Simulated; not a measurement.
## Enthalpy of formation of Zr3Si (model structure, started from the D03 type, Fm-3m, No. 225, 4 atoms in the cell) at several levels of theory

No measured value is used here.

```tsv
level (code)	value (eV/atom)
PBE	-0.174
PBEsol	-0.237
PBE-D3(BJ)	-0.241
```

Each level is taken at its own relaxed cell. The program's density-functional and Hartree–Fock values are scalar-relativistic unless marked +SOC, with PAW data made under PBE.

A model structure was made by putting elements into a prototype or built by hand; it is no filed structure, need not be a known phase, and can be a saddle point held by its symmetry.

The program is a first-principles code.
